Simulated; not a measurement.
## A constructed model of the (000-1) surface of wurtzite AlN, from a spin-polarised start, N-terminated, 2x2 Al adatom at T1 (bottom of the slab: 3 H on 4 bottom sites)

These are PBE (plane waves to 420 eV, PAW) values and carry that method's errors.

Slab: 44 atoms, 14.2 Å thick at the start with caps and adatoms; k 4x4x1, smearing 0.025 eV, dipole-corrected; 8 atoms held, the rest relaxed; symmetry of the start imposed; spin-polarised from one start with parallel moments (other orders not tried), ending with about 2.0 μB a cell, a value that depends on the mesh; orders that need a larger cell were not tried, no spin-orbit, no U. The slab shows no gap on its mesh. In PBE it lies 0.78 eV a 1x1 cell over the lowest computed structure of the same composition (2x2 Al adatom at H3).

```yaml
work_function_of_the_top_face: 5.19 eV
energy_released_by_relaxation: 1.10 eV
cost: about 10 core-minutes (a rough figure)
```
